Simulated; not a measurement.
## MoSe2 in the 2H-MoS2 type structure (space group P6_3/mmc, No. 194; layered, stacked along the Cartesian z axis)

```cif
data_Mo2Se4
_chemical_formula_sum 'Mo2 Se4'
_space_group_name_H-M_alt 'P63/mmc'
_space_group_IT_number 194
_space_group_name_Hall '-P 6c 2c'
_cell_length_a 3.30541
_cell_length_b 3.30541
_cell_length_c 13.09573
_cell_angle_alpha 90.000
_cell_angle_beta 90.000
_cell_angle_gamma 120.000
loop_
_atom_site_label
_atom_site_type_symbol
_atom_site_symmetry_multiplicity
_atom_site_Wyckoff_symbol
_atom_site_fract_x
_atom_site_fract_y
_atom_site_fract_z
_atom_site_occupancy
Mo1 Mo 2 c 0.33333 0.66667 0.25000 1
Se1 Se 4 f 0.66667 0.33333 0.12344 1
```

Level of theory: r2SCAN+rVV10 (PAW; 500 eV plane waves; no spin-orbit coupling). Γ-centred 11×11×3 mesh, Fermi–Dirac width 0.05 eV.

| Item | Result |
|---|---|
| Volume per atom | 20.65 Å³ |
| Density | 6.80 g/cm³ |
| Band gap | 0.98 eV, indirect, Γ → k = (0.182, 0.182, 0) in the run's primitive reciprocal basis |
| Hole mass | 1.2 mₑ along c, 0.83 mₑ across |
| Total energy | -5307.350 eV/atom (σ→0; compares only within this code and set-up) |

Effective masses come from finite differences of ±0.01 Å⁻¹. Whether these cells are dynamically stable was not tested.
